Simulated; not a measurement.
Band offsets of GaAs less AlAs at a (110) junction, both in the zinc blende type on the lattice of AlAs, plain interfaces, from a 14/4 superlattice relaxed at PBE. Every level ran on that geometry; hybrids on coarser meshes.

Methods: PBE (plane waves to 420 eV, PAW); HSE06 (plane waves to 420 eV, PAW); HSE06 with spin-orbit coupling (plane waves to 420 eV, PAW). Geometries and values that name no level are of the first. Values not marked SOC have no spin–orbit coupling; PBE gaps are too small against experiment. Its k-point mesh 8×6×1, Fermi–Dirac width 0.01 eV. HSE06 ran on meshes of its own (5×4×5, 4×3×1, 4×3×4); its edges and gaps are taken over the mesh and over extra points off it, mostly where PBE has its edges.

| level | valence offset (eV) | conduction offset (eV) | alignment |
|---|---|---|---|
| PBE | +0.46 | -0.86 | – |
| HSE06 edges, PBE line-up | ___ | ___ | – |
| HSE06 | ___ | ___ | – |
| HSE06+SOC | ___ | ___ | – |

**Question.** Fill in the missing entries.

**Answer.** 
- HSE06 edges, PBE line-up, valence offset (eV): +0.50
- HSE06 edges, PBE line-up, conduction offset (eV): -0.60
- HSE06, valence offset (eV): +0.51
- HSE06, conduction offset (eV): -0.60
- HSE06+SOC, valence offset (eV): +0.52
- HSE06+SOC, conduction offset (eV): -0.58

Against the last row, PBE's valence offset differs by -0.06 eV and its conduction offset by -0.28 eV (PBE less that row).
